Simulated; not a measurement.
Take PbTiO3 in the cubic perovskite structure (space group Pm-3m, No. 221; a = 3.967 Å) as the base. Axes: x, y, z lie along the cube axes.

Calculations: PBE, spin-orbit coupling left out, earlier PAW set.

It is then changed as follows: an isotropic linear strain of −0.68 %; the atoms relax in the strained cell.

Task: Predict the stress tensor and what it implies for the stiffness.

Result: Stress of the strained cell less that of the base (GPa, compression positive):
```
   3.71    0.00    0.00
   0.00    3.71    0.00
   0.00    0.00    3.71
```

Then B = −ΔP/(ΔV/V₀) with ΔV/V₀ = -0.0203 gives secant stiffness values (nonlinear terms included at this strain): B ≈ 183 GPa.

Whether these cells are dynamically stable was not tested. All final runs are without spin polarisation. Many cubic perovskites are stable only at high temperature; tilts and polar distortions were not tested. This is not the structure that PbTiO3 has at room temperature and ambient pressure.
